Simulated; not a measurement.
Consider the following.

```
LiF
1.0
    2.86444     0.00000     0.00000
    1.43222     2.48068     0.00000
    1.43222    -0.82689     2.35240
Li F
1 1
Direct
  0.00000   0.00000   0.00000
  0.00000   0.50000   0.50000
```

No spin polarisation.

Level of theory: PBE, without spin-orbit coupling. Γ-centred 14×14×14 mesh, Fermi–Dirac width 0.05 eV.

**Question.** Estimate the mean in-plane stress (compression positive).

**Answer.** +0.7 GPa.

**Question.** Predict the electron mass.

**Answer.** 0.87 mₑ (at Γ).

**Question.** What is the computed gap character?

**Answer.** Direct at Γ.

**Question.** Estimate the space group.

**Answer.** R-3m (No. 166).

The cells carry an imposed strain or load. Masses are band curvatures over ±0.01 Å⁻¹ around the edge. No phonon test of stability was made. The cell was made from LiF in the rock salt structure (space group Fm-3m, No. 225) by this change: biaxial strain −0.42 %, plane normal [111], relaxed out of plane.
